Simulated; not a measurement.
Band offset of AlAs/InP (110) on Ge by the potential line-up, from a (110) superlattice of 6 layers of AlAs and 4 of InP (both in the zinc blende type), in-plane lattice that of Ge; the cell holds Al6As6In4P4; the substrate's cell, relaxed on its own mesh, departs from cubic by 0.3 %. Offsets are the edge of InP less that of AlAs.

Methods: PBE (plane waves to 420 eV, PAW); HSE06 (plane waves to 420 eV, PAW). Geometries and values that name no level are of the first. No spin–orbit coupling; PBE gaps are too small against experiment. Its k-point mesh 6×4×1, Fermi–Dirac width 0.01 eV. HSE06 ran on meshes of its own (5×4×5); its edges and gaps are taken over the mesh and over extra points off it, mostly where PBE has its edges.

```tsv
quantity (eV)	AlAs	InP
valence edge over the bulk's mean potential (HSE06)	0.601	3.330
conduction edge over the same (HSE06)	2.706	4.565
```

In the superlattice the mean electrostatic potential energy in InP lies -2.392 eV against that in AlAs (PBE).

Work out the offsets and the type of alignment.

Valence: 3.330 − (0.601) + (-2.392) = +0.34 eV. Conduction: 4.565 − (2.706) + (-2.392) = -0.53 eV. The junction is type I (straddling).
